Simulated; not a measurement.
## What uniaxial strain ε_zz = −2.00 % does to MgSe

Take MgSe in the rock salt structure (space group Fm-3m, No. 225; a = 5.450 Å) as the base. Axes: x, y, z lie along the cube axes.

It is then changed as follows: uniaxial strain ε_zz = −2.00 %, all other strain components held at zero; the atoms relax in the strained cell.

Computed with PBEsol (PAW; 420 eV plane waves; no spin-orbit coupling). k-mesh 10×10×10 (Γ-centred); smearing 0.05 eV (Fermi–Dirac).

Volume per atom: 19.83 Å³ (base 20.23 Å³)
Shortest interatomic distance: 2.670 Å (base 2.725 Å)
Energy relative to the base (free energy F): +3.5 meV/atom
Pressure (mean of the normal stresses, compression positive): 1.42 GPa (base 0.00 GPa)
Band gap: 1.71 eV (base 1.78 eV)
Gap character: indirect, Γ → M
Smallest direct gap: 2.61 eV (base 2.50 eV)
Electron mass: 0.47 mₑ along k, 0.24 mₑ across (at X) (base 0.49 mₑ along k, 0.23 mₑ across (at X))
Valence-band top at Γ (three highest levels, from the VBM): 0.00, 0.00, -0.10 eV (base 0.00, 0.00, 0.00 eV)
Stress (xx, yy, zz, yz, xz, xy; compression positive): (0.71, 0.71, 2.85, 0.00, 0.00, 0.00) GPa

Masses are band curvatures over ±0.01 Å⁻¹ around the edge. Along k means along the line from Γ to the band edge. No phonon test of stability was made. k-point labels follow each cell's own Brillouin zone.
